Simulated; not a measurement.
Consider a (0001) superlattice of 5 layers of AlN and 1 of GaN (both in the wurtzite type), in-plane lattice that of GaN; the cell holds Al5N6Ga1.

All values below come from PBE (plane waves to 420 eV, PAW). Spin–orbit coupling is left out; PBE gaps are too small against experiment. Its k-point mesh 9×9×2, Fermi–Dirac width 0.01 eV.

Question: Predict its period and gap.

Answer: period: 14.98 Å
in-plane lattice vector: 3.218 Å
strain of bulk AlN held on this lattice, in plane and along the normal: +2.81 %, then -1.69 %
PBE gap of the superlattice over the mesh and listed points off it: 3.08 eV
